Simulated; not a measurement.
Abridged output:

```
Relaxation: its limit of steps is 50 (relax.max_steps)
Pseudopotential: Tl, paw, valence charge 13
Pseudopotential: Cl, paw, valence charge 7
Crystal: 2 atoms, lattice volume = 61.991 Å³
Basis set: ecut = 420 eV, 1229 PW (Γ), exchange–correlation on 54×54×54 points (8 copies of the dense FFT grid, shifted against one another)
Bands: 14, of which v1, the nominal top of the filled ones, is band 10 counted from 1 (9 counted from 0)
Symmetry: 16 space group operations
k-points: 75 of 729
Functional: x = pbe(κ = 0.804, μ = 0.2195149727645171), c = pbe(β = 0.06672455060314922)
SCF iter   1: F=—  HF=-12525.596249 eV  |F-HF|=—  |Δ(HF+E_count)|=         —  Δρ=5.41e-4  dr2=2.89e-4  ethr=1.77e-3  ⟨swp⟩=6.0  Hψ=5742  notcnv=0
SCF iter   2: F=—  HF=-12525.595806 eV  |F-HF|=—  |Δ(HF+E_count)|=   4.44e-4  Δρ=1.07e-3  dr2=1.35e-3  ethr=1.45e-6  ⟨swp⟩=3.0  Hψ=2575  notcnv=0
SCF 1 converged in 8 iterations: F = -12525.595412 eV  dr2 = 5.48e-8
relax step   1: F+E_penalty+E_count = -12525.59541249 eV  Δ(F+E_penalty+E_count) = +0.000e0 eV  max|allowed force component| = 1.183e-30 eV/Å  Δτ_max = 0.0000 Å  P = -0.881 GPa  Ω = 61.991 Å³  fix = [a, b, gamma]  reactions: a -1.279, b -1.279 GPa  (8 SCF iters, dr2 threshold 1.00e-7 eV, accepted)
[... steps on the carried basis left out ...]
relax step   3: F+E_penalty+E_count = -12525.59547242 eV  Δ(F+E_penalty+E_count) = -2.694e-5 eV  max|allowed force component| = 1.972e-31 eV/Å  Δτ_max = 0.0000 Å  P = -0.840 GPa  Ω = 61.841 Å³  energy of the carried Pulay correction = +1.980e-5 eV  fix = [a, b, gamma]  reactions: a -1.260, b -1.260 GPa  (4 SCF iters, dr2 threshold 6.91e-9 eV, accepted)
Crystal: 2 atoms, lattice volume = 61.841 Å³
SCF iter   1: F=—  HF=-12525.595462 eV  |F-HF|=—  |Δ(HF+E_count)|=         —  Δρ=8.82e-6  dr2=4.30e-8  ethr=5.14e-6  ⟨swp⟩=2.6  Hψ=8201  notcnv=0
SCF iter   2: F=—  HF=-12525.595453 eV  |F-HF|=—  |Δ(HF+E_count)|=   9.35e-6  Δρ=8.17e-6  dr2=5.46e-8  ethr=2.15e-10  ⟨swp⟩=2.7  Hψ=2279  notcnv=0
SCF 4 converged in 7 iterations: F = -12525.595453 eV  dr2 = 6.87e-14
SCF converged after 7 iterations
Free energy (F): -12525.595453 eV
Internal energy: -12525.595453 eV  (E = F + TS)
E sigma→0 (E₀):  -12525.595453 eV
Fermi energy:    5.142797 eV
--- Forces (eV/Å), atoms counted from 1 ---
  atom   1  Tl    -0.00000000    -0.00000000     0.00000000
  atom   2  Cl     0.00000000     0.00000000     0.00000000
--- Stress (GPa, compression-positive) ---
       -1.260240       0.000000       0.000000
        0.000000      -1.260240       0.000000
        0.000000       0.000000       0.000540
  P = ⅓ Tr σ = -0.8400 GPa (-8.400 kbar)
--- Relaxed structure (3 steps of the walk, 3 accepted, 1 SCFs on fresh bases) ---
  cell:  # Å, volume = 61.8411 Å³
    - [4.0170681189, 0.0, 0.0]
    - [0.0, 4.0170681189, 0.0]
    - [0.0, 0.0, 3.8322937592700126]
  atoms:
    - { symbol: Tl, position: [2.048374630292874e-38, 2.9262494780761797e-39, 0.0] }
    - { symbol: Cl, position: [0.5, 0.5, 0.5] }
```

**Question.** What was computed, and what are the main results?

**Answer.** TlCl, 2 atoms in the cell, with PBE, no spin-orbit coupling. The last SCF converged to F = -12525.595453 eV, or -6262.7977 eV per atom, at a pressure of -0.84 GPa. The total energy compares only with runs of the same code, potentials and settings.

With Tl present, leaving out spin-orbit coupling can change the band edges. The cells carry an imposed strain or load. Stability against distortions was not tested. The cell was made from TlCl in the CsCl type structure (space group Pm-3m, No. 221) by this change: biaxial strain +3.00 %, plane normal [001], relaxed out of plane.

Keys are those of the program.
